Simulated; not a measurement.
Unnamed-code run on Nb₃Au₂ (I4mm, 5 atoms in the cell): self-consistent single point.

Computed with PBEsol, default PAW files made with PBE (plane waves; the unnamed code).

```xyz
5
Lattice="-1.7129 1.7129 7.6839 1.7129 -1.7129 7.6839 1.7129 1.7129 -7.6839" Properties=species:S:1:pos:R:3 pbc="T T T"
Nb     0.0000     0.0000     0.0500
Nb     0.0000     0.0000     6.1354
Nb     0.0000     0.0000     9.2323
Au     0.0000     0.0000     3.0700
Au     0.0000     0.0000    12.2977
```

Reference input (self-consistent single point, DFT, PBEsol, plane waves, default PAW files made with PBE): basis.ecutwfc = 420 eV; kpoints.mp_grid.grid = 9 9 9; hamiltonian.xc = pbesol; hamiltonian.pseudopotentials = {kind: paw} (the program's default PAW files); scf.occupations.method = fermi_dirac; scf.occupations.width = 0.1 eV. This run's input differs from it in these lines:

Unnamed-code input:
```diff
@@ -15,3 +15,3 @@
 kpoints:
-  mp_grid: { grid: [9, 9, 9] }
+  mp_grid: { grid: [6, 6, 6] }
 hamiltonian:
@@ -20,3 +20,3 @@
 scf:
-  occupations: { method: fermi_dirac, width: 0.1 }
+  occupations: { method: tetrahedron }
 output:
```

Log, with long lists cut:

```
SCF iter   1: F=—  HF=-39501.378347 eV  |F-HF|=—  |Δ(HF+E_count)|=         —  Δρ=6.37e-3  dr2=3.90e-2  ethr=1.77e-3  ⟨swp⟩=5.4  Hψ=4324  notcnv=0
all-band conjugate gradients solve this SCF's bands
preconditioner: auto → Kerker (q_TF=auto, 2.657 Å⁻¹)
SCF iter   2: F=—  HF=-39501.375413 eV  |F-HF|=—  |Δ(HF+E_count)|=   2.93e-3  Δρ=3.13e-3  dr2=6.63e-3  ethr=5.06e-5  ⟨swp⟩=2.2  Hψ=2388  notcnv=0  defer=87
SCF iter   3: F=—  HF=-39501.374054 eV  |F-HF|=—  |Δ(HF+E_count)|=   1.36e-3  Δρ=1.01e-3  dr2=1.93e-3  ethr=8.61e-6  ⟨swp⟩=2.3  Hψ=2168  notcnv=0  defer=87
   [... lines left out ...]
SCF iter   7: F=—  HF=-39501.373914 eV  |F-HF|=—  |Δ(HF+E_count)|=   7.55e-6  Δρ=2.33e-5  dr2=1.22e-6  ethr=2.62e-9  ⟨swp⟩=2.0  Hψ=1872  notcnv=0  defer=87
SCF iter   8: F=-39501.373911 eV  HF=-39501.373911 eV  |F-HF|=1.50e-8  |Δ(HF+E_count)|=   3.14e-6  Δρ=3.83e-6  dr2=2.27e-8  ethr=1.30e-10  ⟨swp⟩=5.0  Hψ=5323  notcnv=0
the band table was not solved further: it holds the bands as the self-consistency loop left them (on a frozen-density pass, as that pass's own solve left …
SCF 1 converged in 8 iterations: F = -39501.373911 eV  dr2 = 2.27e-8
Stability not checked (fill_not_monotonic)
Free energy (F): -39501.373911 eV
Internal energy: -39501.370799 eV  (E = F + TS)
E sigma→0 (E₀):  -39501.373911 eV
Entropy (-TS):   -0.003113 eV (-0.623 meV/atom)
Fermi energy:    18.507775 eV
--- Forces (eV/Å), atoms counted from 1 ---
  atom   1  Nb     0.00000000    -0.00000000    -0.70885738
  atom   2  Nb     0.00000000     0.00000000     0.34667178
  atom   3  Nb    -0.00000000    -0.00000000     0.14447942
  atom   4  Au    -0.00000000     0.00000000     0.03919623
  atom   5  Au     0.00000000    -0.00000000     0.17889870
--- Stress (GPa, compression-positive) ---
       -7.606775       0.000000      -0.000000
        0.000000      -7.606775      -0.000000
       -0.000000      -0.000000      -8.033220
  P = ⅓ Tr σ = -7.7489 GPa (-77.489 kbar)
  The stress holds the Pulay correction. Without it, at fixed plane waves, as pw.x and ABINIT print it: P = -7.7807 GPa
```

The run converged in 8 iterations. Against the reference run the free energy rises by 11.5 meV/atom, the pressure moves little (-7.71 to -7.75 GPa) and the largest force goes from 0.678 to 0.709 eV/Å. The rise in free energy comes almost wholly from the entropy term of the reference's Fermi–Dirac smearing, not from the mesh: the energies extrapolated to zero smearing are nearly equal (-39501.375 eV in the reference, -39501.374 eV here). With tetrahedron occupations in a metal, the printed forces and stress need not agree exactly with the energy.

The starting cell comes from a database of computed structures (which also holds hypothetical and non-ambient phases and stackings), without a prior relaxation at this level. Its lattice was rescaled by up to half a per cent. One atom was moved a little off its site on purpose. Spin polarisation is off. With a pressure of about -8 GPa the cell is away from its equilibrium volume at this level. The unnamed code's pressure includes its estimate of the finite-basis (Pulay) stress.
